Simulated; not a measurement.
CsSnI3: pressure series

Start from CsSnI₃ in the cubic perovskite structure (space group Pm-3m, No. 221; a = 6.131 Å).

Cell and atoms are relaxed at each pressure.

All numbers come from PBEsol, PAW, 420 eV (spin-orbit coupling left out).

Notes on the quantities. enthalpy: H = E + PV relative to the base's energy.

```csv
variant,band gap,shortest interatomic distance,enthalpy
base,0.10 eV,3.065 Å,–
pressure −2 GPa,0.76 eV,3.236 Å,-0.62 eV/atom
pressure −1 GPa,0.39 eV,3.132 Å,-0.30 eV/atom
pressure 0.3 GPa,zero,3.049 Å,+0.09 eV/atom
pressure 0.7 GPa,zero,3.029 Å,+0.20 eV/atom
pressure 1.5 GPa,zero,2.994 Å,+0.42 eV/atom
pressure 3 GPa,zero,2.942 Å,+0.81 eV/atom
pressure 5 GPa,zero,2.886 Å,+1.30 eV/atom
pressure 7.5 GPa,zero,2.833 Å,+1.88 eV/atom
pressure 10 GPa,zero,2.789 Å,+2.44 eV/atom
```

Spin-orbit coupling, missing from the scalar runs, can matter with I. Load acts through the strain it causes; cell and atoms are relaxed under it. Stability against distortions was not tested. No other phases were tried under pressure. All final runs are without spin polarisation. Many cubic perovskites are stable only at high temperature; tilts and polar distortions were not tested. Gaps under 0.05 eV, about the width of the smearing, are given as zero. The zero or small gap of CsSnI3 can change with the level of theory.
